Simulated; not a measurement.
Antifluorite Na2O, treated with PBEsol-D3(BJ) (plane waves, PAW).

Numerical settings: plane-wave cutoff 520 eV, 10×10×10 k mesh, Fermi–Dirac smearing 0.01 eV, scalar-relativistic PAW data made under PBE.

Cell (relaxed at this level):

```xyz
3
Lattice="0.0000 2.7110 2.7110 2.7110 0.0000 2.7110 2.7110 2.7110 0.0000" Properties=species:S:1:pos:R:3 pbc="T T T"
Na     1.3555     1.3555     1.3555
Na     4.0664     4.0664     4.0664
O      0.0000     0.0000     0.0000
```

### Question
What does this level give for the bulk modulus, band gap, smallest direct gap on the k points sampled and pressure derivative B′ of the bulk modulus?

### Answer

bulk modulus: 55.3 GPa
band gap: 2.18 eV
smallest direct gap on the k points sampled: 2.20 eV
pressure derivative B′ of the bulk modulus: 4.4

The computed numbers hold no vibrational or temperature effects.

The result took around 22 core-seconds (rough).
